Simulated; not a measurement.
Band offset of GaP/InP (001) on GaP by the potential line-up, from a (001) superlattice of 12 double layers of GaP and 6 of InP (both in the zinc blende type), in-plane lattice that of GaP; the cell holds Ga12P18In6. Offsets are the edge of InP less that of GaP.

Values marked by level come from PBE (plane waves to 420 eV, PAW); HSE06 (plane waves to 420 eV, PAW). Geometries and values that name no level are of the first. Spin–orbit coupling is left out; PBE gaps are too small against experiment. Its k-point mesh 6×6×1, Fermi–Dirac width 0.01 eV. HSE06 ran on meshes of its own (5×5×4, 5×5×3); its edges and gaps are taken over the mesh and over extra points off it, mostly where PBE has its edges.

```json
[
 {"quantity (eV)": "valence edge over the bulk's mean potential (HSE06)", "GaP": "2.932", "InP": "3.890"},
 {"quantity (eV)": "conduction edge over the same (HSE06)", "GaP": "5.257", "InP": "5.105"}
]
```

In the superlattice the mean electrostatic potential energy in InP lies -0.520 eV against that in GaP (PBE).

Question: Work out the offsets and the type of alignment.

Answer: Valence: 3.890 − (2.932) + (-0.520) = +0.44 eV. Conduction: 5.105 − (5.257) + (-0.520) = -0.67 eV. The junction is type I (straddling).
